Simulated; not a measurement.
# Response to strain in WSi2

The reference is WSi₂ (space group I4/mmm, No. 139; relaxed with 0.1 eV smearing).

```
WSi2
1.0
   -1.61445     1.61445     3.93487
    1.61445    -1.61445     3.93487
    1.61445     1.61445    -3.93487
Si W
2 1
Direct
  0.66548   0.66548   0.00000
  0.33452   0.33452   0.00000
  0.00000   0.00000   0.00000
```

Cartesian axes are those of the cell as printed.

Strains are applied to the cell and any free atomic positions relax; under biaxial strain the out-of-plane vector relaxes too.

Level of theory: PBE/PAW, no SOC.

Candidates:
(a) biaxial strain −1.50 %, plane normal [001], relaxed out of plane
(b) biaxial strain −2.00 %, plane normal [001], relaxed out of plane
(c) biaxial strain +0.50 %, plane normal [001], relaxed out of plane
(d) biaxial strain +2.00 %, plane normal [001], relaxed out of plane
(e) biaxial strain +1.00 %, plane normal [001], relaxed out of plane

Notes on the quantities. in-plane stress: mean in-plane stress (compression positive).

**Question.** Order them by in-plane stress, lowest first.

**Answer.** (d) biaxial strain +2.00 %, plane normal [001], relaxed out of plane (-9.2 GPa), (e) biaxial strain +1.00 %, plane normal [001], relaxed out of plane (-4.8 GPa), (c) biaxial strain +0.50 %, plane normal [001], relaxed out of plane (-2.4 GPa), (a) biaxial strain −1.50 %, plane normal [001], relaxed out of plane (+7.9 GPa), (b) biaxial strain −2.00 %, plane normal [001], relaxed out of plane (+10.8 GPa)

Stability against distortions was not tested. The final runs are not spin-polarised.
